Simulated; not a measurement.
**A computed series for Be2C: pressure series**

The reference is Be$_{2}$C (space group Fm-3m, No. 225; a = 4.311 Å).

Cell and atoms are relaxed at each pressure.

Computed with PBEsol/PAW, no SOC.

```
pressure (GPa)  volume per atom (Å³/atom)
--------------  -------------------------
-2                                  6.741
0                                   6.675
0.3                                 6.666
0.7                                     ?
1.5                                 6.627
3                                   6.581
5                                   6.522
7.5                                 6.450
10                                  6.382
```

Fit the third-order Birch–Murnaghan form P(V) = (3B₀/2)[(V₀/V)^(7/3) − (V₀/V)^(5/3)]·[1 + (3/4)(B₀′ − 4)((V₀/V)^(2/3) − 1)] (squares taken in P) to the rows shown and predict the withheld row.

Least squares on the printed values gives V₀ = 6.675 Å³/atom, B₀ = 207 GPa, B₀′ = 3.3; this predicts 6.653 Å³/atom, and the run gives 6.653 Å³/atom, in agreement.

Load acts through the strain it causes; cell and atoms are relaxed under it. No phonon test of stability was made. No other phases were tried under pressure.
